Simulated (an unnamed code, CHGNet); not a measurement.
# SrSnO₃ (Pm-3m, No. 221, 5 atoms in the cell; start mp-546973; a measured phase of this formula has another space group): lattice parameter a by level of theory

No measured value is used here.

| level (code) | value (Å) |
|---|---|
| CHGNet 0.3.0 | 4.114 |
| LDA (unnamed code) | ? |
| PBE (unnamed code) | 4.107 |
| r²SCAN (unnamed code) | 4.059 |

What belongs in the gaps?


- LDA (unnamed code), value (Å): 4.017

The cell is cubic (Pm-3m) at every level, so it can be a saddle point above a distorted one. Cutoffs differ between the levels. The unnamed code's density-functional and Hartree–Fock values are scalar-relativistic unless marked +SOC, with PAW data made under PBE.

Machine-learned potentials (CHGNet 0.3.0) are trained on DFT data: a solid inside that data is no test of them.

A start named mp-… is a Materials Project structure, which need not be a measured phase.
